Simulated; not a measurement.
The reference is ZrC in the rock salt structure (space group Fm-3m, No. 225; relaxed with 0.1 eV smearing).

```
CELL_PARAMETERS angstrom
      0.00000     2.35441     2.35441
      2.35441     0.00000     2.35441
      2.35441     2.35441     0.00000
ATOMIC_POSITIONS crystal
  Zr 0.00000 0.00000 0.00000
  C  0.50000 0.50000 0.50000
```

Cartesian axes are those of the cell as printed.

Computed with PBE (PAW; 420 eV plane waves; no spin-orbit coupling).

Now apply this change: biaxial strain +2.00 %, plane normal [001], relaxed out of plane (Cartesian); in-plane vectors clamped, the third vector and the atoms free.

Question: Predict the new energy relative to the base and out-of-plane strain.

Answer: The energy increases by 16 meV/atom; the out-of-plane strain amounts to -0.87 %.

Stability against distortions was not tested. All final runs are without spin polarisation.
